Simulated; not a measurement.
Start of a relaxation of InSe on hBN (layers strained to one cell):

```xyz
66
Lattice="10.9357 0.0000 0.0000 -5.4678 9.4706 0.0000 0.0000 0.0000 26.8300" Properties=species:S:1:pos:R:3 pbc="T T T"
B     -2.3022     7.3106     9.0000
B      2.8778     0.3323     9.0000
B      0.5756     1.3292     9.0000
B      0.2878     3.8215     9.0000
B      0.0000     6.3137     9.0000
B     -0.2878     8.8060     9.0000
B      2.5900     2.8246     9.0000
B      2.3022     5.3168     9.0000
B      2.0145     7.8091     9.0000
B      7.1945     0.8307     9.0000
B      4.8923     1.8277     9.0000
B      4.6045     4.3199     9.0000
B      4.3167     6.8122     9.0000
B      4.0289     9.3044     9.0000
B      6.9067     3.3230     9.0000
B      6.6190     5.8153     9.0000
B     -4.6045     8.3075     9.0000
B      9.2090     2.3261     9.0000
B     -2.0145     4.8184     9.0000
N     -1.4389     6.1476     9.0000
N     -1.7267     8.6398     9.0000
N      1.4389     0.1661     9.0000
N      1.1511     2.6584     9.0000
N      0.8633     5.1507     9.0000
N      0.5756     7.6429     9.0000
N      3.4534     1.6615     9.0000
N      3.1656     4.1538     9.0000
N      2.8778     6.6460     9.0000
N      2.5900     9.1383     9.0000
N      5.7556     0.6646     9.0000
N      5.4678     3.1569     9.0000
N      5.1801     5.6491     9.0000
N      4.8923     8.1414     9.0000
N      7.7701     2.1600     9.0000
N      7.4823     4.6522     9.0000
N     -3.7412     7.1445     9.0000
N     10.0723     1.1630     9.0000
N     -1.1511     3.6553     9.0000
Se     4.6867     0.9020    12.4500
Se     3.9056     4.9608    12.4500
Se     3.1245     9.0196    12.4500
Se     7.8112     3.6078    12.4500
Se    -3.9056     7.6667    12.4500
Se     0.7811     2.2549    12.4500
Se     0.0000     6.3137    12.4500
In     3.1245     2.7059    13.7300
In     2.3434     6.7647    13.7300
In     7.0301     1.3529    13.7300
In     6.2490     5.4118    13.7300
In     0.0000     0.0000    13.7300
In    -0.7811     4.0588    13.7300
In    -1.5622     8.1176    13.7300
In     3.1245     2.7059    16.5500
In     2.3434     6.7647    16.5500
In     7.0301     1.3529    16.5500
In     6.2490     5.4118    16.5500
In     0.0000     0.0000    16.5500
In    -0.7811     4.0588    16.5500
In    -1.5622     8.1176    16.5500
Se     4.6867     0.9020    17.8300
Se     3.9056     4.9608    17.8300
Se     3.1245     9.0196    17.8300
Se     7.8112     3.6078    17.8300
Se    -3.9056     7.6667    17.8300
Se     0.7811     2.2549    17.8300
Se     0.0000     6.3137    17.8300
```

Level of theory: PBE+D3(BJ) (plane waves to 420 eV, PAW). No spin–orbit coupling. Its k-point mesh 3×3×1, Fermi–Dirac width 0.01 eV. A dipole correction is on.

Held fixed: the whole cell; free forces relaxed under 0.02 eV/Å.

**Question.** What does it relax into, and how much energy is released?

**Answer.** The energy falls by 0.100 eV, and the end has space group P3, which the start had and the run cannot lower; the largest move of an atom within the cell is 0.100 Å (Se61).

```xyz
66
Lattice="10.9357 0.0000 0.0000 -5.4678 9.4706 0.0000 0.0000 0.0000 26.8300" Properties=species:S:1:pos:R:3 pbc="T T T"
B     -2.3027     7.3103     9.0276
B      2.8777     0.3325     9.0411
B      0.5757     1.3298     9.0337
B      0.2883     3.8212     9.0276
B      0.0000     6.3137     9.0406
B     -0.2875     8.8062     9.0338
B      2.5896     2.8246     9.0182
B      2.3023     5.3164     9.0338
B      2.0144     7.8096     9.0276
B      7.1947     0.8303     9.0182
B      4.8923     1.8273     9.0371
B      4.6042     4.3200     9.0371
B      4.3169     6.8122     9.0411
B      4.0284     9.3043     9.0337
B      6.9070     3.3232     9.0371
B      6.6192     5.8156     9.0182
B     -4.6041     8.3071     9.0337
B      9.2089     2.3260     9.0411
B     -2.0148     4.8185     9.0338
N     -1.4394     6.1475     9.0330
N     -1.7267     8.6397     9.0443
N      1.4389     0.1663     9.0423
N      1.1513     2.6587     9.0058
N      0.8637     5.1503     9.0330
N      0.5757     7.6434     9.0330
N      3.4530     1.6617     9.0329
N      3.1653     4.1534     9.0215
N      2.8777     6.6461     9.0443
N      2.5897     9.1383     9.0058
N      5.7561     0.6645     9.0215
N      5.4678     3.1569     9.0447
N      5.1804     5.6493     9.0329
N      4.8924     8.1413     9.0423
N      7.7701     2.1595     9.0329
N      7.4821     4.6527     9.0215
N     -3.7410     7.1442     9.0058
N     10.0723     1.1630     9.0423
N     -1.1510     3.6554     9.0443
Se     4.6860     0.9031    12.4620
Se     3.9069     4.9609    12.4620
Se     3.1307     9.0191    12.4682
Se     7.8106     3.6067    12.4620
Se    -3.9083     7.6723    12.4682
Se     0.7776     2.2497    12.4682
Se     0.0000     6.3137    12.4589
In     3.1237     2.7061    13.6940
In     2.3431     6.7634    13.6936
In     7.0302     1.3522    13.6940
In     6.2496     5.4123    13.6940
In     0.0000     0.0000    13.7081
In    -0.7821     4.0597    13.6936
In    -1.5610     8.1181    13.6936
In     3.1238     2.7066    16.4949
In     2.3428     6.7642    16.4949
In     7.0298     1.3519    16.4949
In     6.2500     5.4120    16.4949
In     0.0000     0.0000    16.5060
In    -0.7812     4.0596    16.4949
In    -1.5615     8.1174    16.4949
Se     4.6860     0.9024    17.7302
Se     3.9064     4.9612    17.7302
Se     3.1211     9.0183    17.7344
Se     7.8112     3.6070    17.7302
Se    -3.9028     7.6644    17.7344
Se     0.7817     2.2585    17.7344
Se     0.0000     6.3137    17.7317
```
